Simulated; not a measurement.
**What holes 5.0×10^21 cm⁻³ does to BAs**

Consider BAs in the zinc blende structure (space group F-43m, No. 216; a = 4.809 Å).

Perturbation: hole doping at 5.0×10^21 cm⁻³ (0.139 per cell), with a uniform compensating background at fixed cell and a 300 K Fermi–Dirac width.

Level of theory: plane-wave PAW DFT at the PBE level (unnamed code 420 eV), no SOC. Γ-centred 27×27×27 mesh, Fermi–Dirac width 0.0259 eV.

| quantity | base | changed | shift |
|---|---|---|---|
| gap between the host's bands | 1.21 eV | 1.29 eV | +0.09 eV |
| gap character | indirect, Γ → a point along ⟨100⟩, about 1.1 Å⁻¹ from Γ | indirect, Γ → a point along ⟨100⟩, about 1.1 Å⁻¹ from Γ | – |
| valley order (the lowest conduction-band minima on the path, energy above the VBM, named in the base's zone) | a point along ⟨100⟩, about 1.1 Å⁻¹ from Γ 1.21 eV; L along ⟨111⟩ 2.57 eV | a point along ⟨100⟩, about 1.1 Å⁻¹ from Γ 1.29 eV; L along ⟨111⟩ 2.61 eV | – |
| Fermi level relative to the doped band's edge (positive inside the band; to 0.05 eV) | – | +0.85 eV | – |

Cost of the whole job for the changed cell (relaxation, final SCF and bands): very roughly 40 core-seconds.

Carriers are added with a uniform compensating background; total energy and stress of such cells depend on the potential's zero and are not compared; many-body gap narrowing is missing at this level. Stability against distortions to lower symmetry was not tested.
